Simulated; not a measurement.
Starting structure for a constructed model of the (111) surface of diamond, (√3x√3)R30° Pb adatom at H3 (bottom of the slab: 3 H on 3 bottom sites).

```
CELL_PARAMETERS angstrom
      3.78820     2.18712     0.00000
     -3.78820     2.18712     0.00000
      0.00000     0.00000    26.00000
ATOMIC_POSITIONS crystal
  C  0.00000 0.00000 0.35815
  C  0.33333 0.66667 0.35815
  C  0.66667 0.33333 0.35815
  C  0.00000 0.66667 0.37798
  C  0.33333 0.33333 0.37798
  C  0.66667 0.00000 0.37798
  C  0.00000 0.66667 0.43746
  C  0.33333 0.33333 0.43746
  C  0.66667 0.00000 0.43746
  C  0.00000 0.33333 0.45729
  C  0.33333 0.00000 0.45729
  C  0.66667 0.66667 0.45729
  C  0.00000 0.33333 0.51677
  C  0.33333 0.00000 0.51677
  C  0.66667 0.66667 0.51677
  C  0.00000 0.00000 0.53660
  C  0.33333 0.66667 0.53660
  C  0.66667 0.33333 0.53660
  C  0.00000 0.00000 0.59608
  C  0.33333 0.66667 0.59608
  C  0.66667 0.33333 0.59608
  C  0.00000 0.66667 0.61591
  C  0.33333 0.33333 0.61591
  C  0.66667 0.00000 0.61591
  H  0.00000 0.00000 0.31469
  H  0.33333 0.66667 0.31469
  H  0.66667 0.33333 0.31469
  Pb 0.00000 0.33333 0.68531
```

The numbers are results of PBE (plane waves to 420 eV, PAW), not measurements.

Slab: 28 atoms, 9.6 Å thick at the start with caps and adatoms (thin: gaps and levels are the slab's own); k 7x7x1, smearing 0.025 eV, dipole-corrected; 6 atoms held, the rest relaxed; held to the start's symmetry, so lower structures may exist; spin-polarised, no spin-orbit, no U. Held atoms (counted from 1): 1, 2, 3, 4, 5, 6.

Problem. Which atoms move most when this structure relaxes, how far, and what energy is gained?

Solution. the energy falls by 0.45 eV. In PBE it lies 0.05 eV a 1x1 cell over the lowest computed structure of the same composition ((√3x√3)R30° Pb adatom at T4). Moves over a fifth of the largest (Å, atoms counted from 1):

| atom | Δx | Δy | Δz |
|---|---|---|---|
| Pb28 | 0.00 | 0.00 | 0.16 |
| C19 | 0.01 | 0.00 | 0.05 |
| C20 | 0.00 | 0.01 | 0.05 |
| C21 | -0.01 | 0.00 | 0.05 |
| C22 | 0.01 | 0.00 | -0.04 |
| C23 | -0.01 | 0.00 | -0.04 |
| C24 | 0.00 | 0.01 | -0.04 |

Path of the relaxation:

| step | E − E_final (eV) | largest force component (eV/Å) |
|---|---|---|
| 1 | 0.449 | 2.105 |
| 2 | 0.090 | 1.315 |
| 3 | 0.006 | 0.233 |
| 4 | 0.000 | 0.057 |
| 5 | 0.000 | 0.010 |
